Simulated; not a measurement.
Starting geometry of a relaxation of a model of amorphous carbon (C$_{120}$), as a relaxation without the moments of this run left it. It is a model cell: composition and starting density were chosen by hand, and all elements were melted together.

```yaml
crystal:
  lattice:
    - [10.64949, 0.14440, 0.19052]
    - [0.14440, 10.71354, -0.10501]
    - [0.19052, -0.10501, 10.31112]
  atoms:
    - { symbol: C, position: [0.44806, 0.26660, 0.74848] }
    - { symbol: C, position: [0.92093, 0.06715, 0.05270] }
    - { symbol: C, position: [0.25050, 0.04355, 0.83583] }
    - { symbol: C, position: [0.15506, 0.31993, 0.05743] }
    - { symbol: C, position: [0.87111, 0.62189, 0.39556] }
    - { symbol: C, position: [0.32131, 0.57724, 0.29615] }
    - { symbol: C, position: [0.80891, 0.39425, 0.01082] }
    - { symbol: C, position: [0.69929, 0.39739, 0.31694] }
    - { symbol: C, position: [0.94095, 0.21414, 0.67313] }
    - { symbol: C, position: [0.36877, 0.00956, 0.38308] }
    - { symbol: C, position: [0.92073, 0.62068, 0.03933] }
    - { symbol: C, position: [0.01259, 0.14195, 0.76287] }
    - { symbol: C, position: [0.82082, 0.39671, 0.52597] }
    - { symbol: C, position: [0.10332, 0.33358, 0.73835] }
    - { symbol: C, position: [0.09394, 0.57138, 0.31096] }
    - { symbol: C, position: [0.03141, 0.01077, 0.76687] }
    - { symbol: C, position: [0.45259, 0.14500, 0.12918] }
    - { symbol: C, position: [0.18147, 0.76301, 0.23852] }
    - { symbol: C, position: [0.23721, 0.03280, 0.40342] }
    - { symbol: C, position: [0.20849, 0.43160, 0.01385] }
    - { symbol: C, position: [0.22586, 0.36215, 0.69386] }
    - { symbol: C, position: [0.95754, 0.16466, 0.53942] }
    - { symbol: C, position: [0.53042, 0.27632, 0.62961] }
    - { symbol: C, position: [0.70652, 0.40713, 0.59206] }
    - { symbol: C, position: [0.33978, 0.44826, 0.99800] }
    - { symbol: C, position: [0.17981, 0.58795, 0.85637] }
    - { symbol: C, position: [0.02685, 0.05859, 0.38374] }
    - { symbol: C, position: [0.07303, 0.15457, 0.47011] }
    - { symbol: C, position: [0.60012, 0.47843, 0.97484] }
    - { symbol: C, position: [0.17120, 0.82963, 0.80821] }
    - { symbol: C, position: [0.54878, 0.35375, 0.98006] }
    - { symbol: C, position: [0.73112, 0.18697, 0.26492] }
    - { symbol: C, position: [0.80324, 0.83052, 0.15779] }
    - { symbol: C, position: [0.42593, 0.12317, 0.42243] }
    - { symbol: C, position: [0.98641, 0.94912, 0.08582] }
    - { symbol: C, position: [0.76809, 0.01918, 0.46306] }
    - { symbol: C, position: [0.99126, 0.56326, 0.40205] }
    - { symbol: C, position: [0.78647, 0.61972, 0.00246] }
    - { symbol: C, position: [0.59717, 0.36399, 0.54125] }
    - { symbol: C, position: [0.60551, 0.23017, 0.92799] }
    - { symbol: C, position: [0.30081, 0.71218, 0.28066] }
    - { symbol: C, position: [0.21161, 0.52258, 0.35154] }
    - { symbol: C, position: [0.50858, 0.18765, 0.84597] }
    - { symbol: C, position: [0.41843, 0.34311, 0.02205] }
    - { symbol: C, position: [0.79981, 0.07162, 0.99301] }
    - { symbol: C, position: [0.47306, 0.06010, 0.82921] }
    - { symbol: C, position: [0.74925, 0.29201, 0.07298] }
    - { symbol: C, position: [0.21214, 0.45215, 0.59068] }
    - { symbol: C, position: [0.39182, 0.85258, 0.86447] }
    - { symbol: C, position: [0.01468, 0.52472, 0.53548] }
    - { symbol: C, position: [0.73675, 0.91877, 0.81528] }
    - { symbol: C, position: [0.51903, 0.58547, 0.95763] }
    - { symbol: C, position: [0.99382, 0.51340, 0.99245] }
    - { symbol: C, position: [0.13261, 0.11043, 0.10537] }
    - { symbol: C, position: [0.32817, 0.21876, 0.45476] }
    - { symbol: C, position: [0.80695, 0.33710, 0.39889] }
    - { symbol: C, position: [0.62477, 0.79810, 0.29755] }
    - { symbol: C, position: [0.81862, 0.21009, 0.36399] }
    - { symbol: C, position: [0.13247, 0.97771, 0.34645] }
    - { symbol: C, position: [0.57735, 0.70506, 0.94348] }
    - { symbol: C, position: [0.57839, 0.36530, 0.40309] }
    - { symbol: C, position: [0.76100, 0.94443, 0.95019] }
    - { symbol: C, position: [0.88046, 0.10064, 0.43084] }
    - { symbol: C, position: [0.31499, 0.27153, 0.74941] }
    - { symbol: C, position: [0.70146, 0.72252, 0.98944] }
    - { symbol: C, position: [0.01257, 0.16283, 0.06697] }
    - { symbol: C, position: [0.80608, 0.96204, 0.70664] }
    - { symbol: C, position: [0.55256, 0.12084, 0.45175] }
    - { symbol: C, position: [0.94083, 0.39420, 0.01019] }
    - { symbol: C, position: [0.11644, 0.62408, 0.73622] }
    - { symbol: C, position: [0.71403, 0.30231, 0.20002] }
    - { symbol: C, position: [0.98730, 0.70619, 0.12453] }
    - { symbol: C, position: [0.38635, 0.56447, 0.94717] }
    - { symbol: C, position: [0.12548, 0.51716, 0.95584] }
    - { symbol: C, position: [0.08110, 0.75432, 0.74645] }
    - { symbol: C, position: [0.52723, 0.71151, 0.28713] }
    - { symbol: C, position: [0.55264, 0.58348, 0.27629] }
    - { symbol: C, position: [0.52379, 0.81074, 0.87658] }
    - { symbol: C, position: [0.93463, 0.83445, 0.12272] }
    - { symbol: C, position: [0.29716, 0.64139, 0.88076] }
    - { symbol: C, position: [0.55964, 0.99475, 0.74748] }
    - { symbol: C, position: [0.74034, 0.84962, 0.03532] }
    - { symbol: C, position: [0.60556, 0.88532, 0.80677] }
    - { symbol: C, position: [0.02507, 0.29398, 0.04228] }
    - { symbol: C, position: [0.65323, 0.08934, 0.25518] }
    - { symbol: C, position: [0.36251, 0.22682, 0.07998] }
    - { symbol: C, position: [0.44129, 0.51434, 0.30055] }
    - { symbol: C, position: [0.45485, 0.39821, 0.36632] }
    - { symbol: C, position: [0.08942, 0.67362, 0.20944] }
    - { symbol: C, position: [0.23578, 0.17485, 0.81160] }
    - { symbol: C, position: [0.61592, 0.04565, 0.64092] }
    - { symbol: C, position: [0.15598, 0.89966, 0.22916] }
    - { symbol: C, position: [0.68312, 0.53821, 0.29012] }
    - { symbol: C, position: [0.44037, 0.90344, 0.34822] }
    - { symbol: C, position: [0.74612, 0.75753, 0.25519] }
    - { symbol: C, position: [0.72066, 0.18194, 0.98725] }
    - { symbol: C, position: [0.15011, 0.96171, 0.80836] }
    - { symbol: C, position: [0.22790, 0.21111, 0.09132] }
    - { symbol: C, position: [0.41020, 0.77801, 0.30427] }
    - { symbol: C, position: [0.85527, 0.69730, 0.50834] }
    - { symbol: C, position: [0.36891, 0.98635, 0.85653] }
    - { symbol: C, position: [0.11920, 0.55094, 0.62310] }
    - { symbol: C, position: [0.54805, 0.10368, 0.17931] }
    - { symbol: C, position: [0.98488, 0.34234, 0.67525] }
    - { symbol: C, position: [0.20980, 0.15089, 0.46441] }
    - { symbol: C, position: [0.24370, 0.43727, 0.45868] }
    - { symbol: C, position: [0.89448, 0.74278, 0.60947] }
    - { symbol: C, position: [0.77502, 0.62891, 0.29942] }
    - { symbol: C, position: [0.57396, 0.15907, 0.58214] }
    - { symbol: C, position: [0.29146, 0.77364, 0.84963] }
    - { symbol: C, position: [0.94130, 0.93287, 0.71853] }
    - { symbol: C, position: [0.97231, 0.80688, 0.69236] }
    - { symbol: C, position: [0.64419, 0.02437, 0.38390] }
    - { symbol: C, position: [0.94119, 0.42797, 0.58323] }
    - { symbol: C, position: [0.57560, 0.90847, 0.35103] }
    - { symbol: C, position: [0.11239, 0.97710, 0.12550] }
    - { symbol: C, position: [0.34503, 0.34540, 0.42874] }
    - { symbol: C, position: [0.73768, 0.99730, 0.59382] }
    - { symbol: C, position: [0.73394, 0.49848, 0.98371] }
    - { symbol: C, position: [0.11143, 0.21636, 0.79914] }
```

These are PBE-D3(BJ), scalar-relativistic without spin-orbit coupling (plane waves to 420 eV, PAW) values and carry that method's errors. Sampling: one k-point at (1/4, 1/4, 1/4); Fermi-Dirac width 0.01 eV; collinear spin, started from moments on atoms (at the end a net moment of 0.0 μB). The cell may change its volume and shape.

Neighbours within C-C 1.74 Å count as bonded.

What does the relaxation do?

The energy falls by 0 meV/atom in 4 steps, and the largest force component goes from 0.07 to 0.017 eV/Å. Self-consistency was reached. The volume changes by -0.0 %, to 1175.5 Å³ (the energy change holds a step of up to some meV/atom where a fresh plane-wave basis is taken at the new cell). Stress components of up to 0.0 GPa stay. Mean coordination at one set of cut-offs (metal atoms count anions alone where O, N, F or Cl are present): C 2.98 to 2.98.

Apart from the cell's own change and a common shift, no atom moves by as much as 0.01 Å along any axis: the starting geometry was already relaxed.
